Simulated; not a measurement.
TaC: Ta interstitial (started 1.93 Å from the nearest host atom), symmetric start

Start from an 8-atom supercell of TaC in the rock salt structure (space group Fm-3m, No. 225; a = 4.462 Å) at its relaxed geometry.

The change: one Ta atom is added in an open site, starting 1.93 Å from the nearest host atom, atoms relaxed at fixed cell.

The values are results of plane-wave PAW DFT at the r2SCAN level (unnamed code 500 eV), no spin-orbit coupling, not measurements. k-mesh 8×8×8 (Γ-centred); smearing 0.05 eV (Fermi–Dirac).

```json
{
 "pressure": "118.7 GPa (base -0.1 GPa)",
 "largest_displacement_of_a_host_atom_from_its_site_in_the_perfect_cell": "0.35 Å",
 "final_site_of_the_added_atom": "4 C at 1.91 Å and 4 Ta at 2.28 Å (cubic)"
}
```

Final structure:

```
CELL_PARAMETERS angstrom
     -4.46231     0.00000     0.00000
      0.00000     0.00000     4.46231
      0.00000     4.46231     0.00000
ATOMIC_POSITIONS crystal
  C  0.00275 0.00275 0.00275
  C  0.49725 0.00275 0.49725
  C  0.49725 0.49725 0.00275
  C  0.00275 0.49725 0.49725
  Ta 0.54533 0.54533 0.54533
  Ta 0.95467 0.54533 0.95467
  Ta 0.95467 0.95467 0.54533
  Ta 0.54533 0.95467 0.95467
  Ta 0.25000 0.25000 0.25000
```

Cost of the whole job for the changed cell (relaxation, final SCF and bands): around 2.1 core-minutes (rough).

The cell is small, so the values are those of an ordered compound at a high defect concentration; dilute-limit values will differ. The defect started on the symmetric site and kept its symmetry, so it may sit on a saddle. All final runs are without spin polarisation. An odd electron count without spin: Ta5C4 and TaC. The defect cell is not spin-polarised.
